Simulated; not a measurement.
# ZrS2: stress against strain

ZrS2 (1T layered, P-3m1, 20.475 Å³/atom at rest, c along z) under a strain ε along c (axis z), the other axes held. PBEsol-D3(BJ) in a plane-wave DFT program (PAW, default set), 420 eV, 11×11×6 Γ-centred mesh, Fermi-Dirac smearing 0.05 eV; ions are relaxed within the symmetry of each cell. Stress is positive for a compressed cell.

Here s stands for strain and y for stress zz.

```csv
strain (%),stress zz (GPa)
-1.50,1.22
-1.00,0.78
-0.50,0.37
0.00,0.00
0.50,-0.33
1.00,-0.64
1.50,-0.94
3.00,?
```

The 7 complete rows are fitted with a straight line, y against s. Means: s 0, y 0.066. About the means, the sum of products is -5.0100 and the sum of squares of s is 7.0000; the slope is their ratio. Least squares gives y = 0.066 - 0.7157·s. Residuals (row less fit): 0.080, -0.002, -0.054, -0.066, -0.038, 0.010, 0.068; standard error 0.063 (degrees of freedom: 5). The slope gives the elastic constant C33 = 72 ± 2 GPa.

Problem. Predict the withheld y at s = 3.00 from the fit, and compare with the calculation.

Solution. y = 0.066 - 0.7157 × 3.0 = -2.081 GPa. The calculation gives -1.66 GPa, 0.421 GPa above the prediction (14.6 % of the range of y in the table, the withheld value included). The row lies outside the fitted rows, so this is an extrapolation. From the scatter of the fitted rows alone, a prediction at this place has a standard error of 0.098 GPa, so the miss is 4.3 times that.

One order more, fitted to all 13 runs of the series, follows each within 0.02, so the miss is the next term of a smooth law. Rows are the converged runs of the series near zero and its far end; series whose fitted rows scatter by over a few per cent of the range, as at a crossing or softening among them, aren't shown in this form. Most that stay on the fit to the last digits aren't either.
